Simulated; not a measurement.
The reference is Ca in the fcc (Cu type) structure (space group Fm-3m, No. 225; a = 5.4548 Å).

The other end (x = 1) is Ba in the fcc (Cu type) structure (space group Fm-3m, No. 225; a model cell, its experimental status unchecked): 58.30 Å³/atom, gap zero; this end may not be an ambient phase.

Computed with Kohn–Sham DFT with the PBEsol functional, run with PAW and 420 eV plane waves, without spin-orbit coupling, earlier PAW set.

Before the change:

```
Property                        Result
-----------------------------  -------
Shortest interatomic distance  3.857 Å
```

The change: a fraction x = 0.333 of the Ca sites is given to Ba, ordered in a cell of 3 atoms (starting symmetry P-3m1) and fully relaxed.

Starting cell:

```xyz
3
Lattice="-2.8538 0.0000 -2.8538 2.8538 -2.8538 0.0000 -5.7077 -5.7077 5.7077" Properties=species:S:1:pos:R:3 pbc="T T T"
Ba     0.0000     0.0000     0.0000
Ca    -2.8538    -5.7077     2.8538
Ca    -2.8538    -2.8538     0.0000
```

What does the calculation give for the mixing energy after the change?

The mixing energy amounts to +0.03 eV/atom (to 0.01 eV only: unlike meshes or grids) (against an end that may be hypothetical).

What happens to the shortest interatomic distance?

The shortest interatomic distance, now between two Ca atoms, stays almost the same (3.857 Å → 3.853 Å). A difference this small can come from the k-mesh alone.

These are small ordered cells, not random alloys; other orderings at the same x differ. Whether these cells are dynamically stable was not tested. This is not the structure that Ba has at room temperature and ambient pressure.
